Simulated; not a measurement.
```yaml
crystal:
  lattice:
    - [3.07980, 0.00000, 0.00000]
    - [-1.53990, 2.66719, 0.00000]
    - [0.00000, 0.00000, 3.02597]
  atoms:
    - { symbol: Ta, position: [0.00000, 0.00000, 0.50000] }
    - { symbol: N, position: [0.66667, 0.33333, 0.00000] }
```

No spin polarisation.

Calculations: r2SCAN, no spin-orbit coupling, earlier PAW set. k-mesh 13×13×11 (Γ-centred); smearing 0.05 eV (Fermi–Dirac).

**Question.** Predict the band gap.

**Answer.** Zero.

**Question.** Predict the pressure (mean of the normal stresses, compression positive).

**Answer.** -37.9 GPa.

**Question.** Estimate the space group.

**Answer.** P-6m2 (No. 187).

A case with no gap was solved on a k-mesh chosen for an insulator, which is coarse for it. Spin-orbit coupling, missing from the scalar runs, can matter with Ta. The cells carry an imposed strain or load. No phonon test of stability was made. All final runs are without spin polarisation. The cell was made from TaN (space group P-6m2, No. 187) by this change: isotropic strain +4.89 %. This is not the structure that TaN has at room temperature and ambient pressure. The zero or small gap of TaN can change with the level of theory.
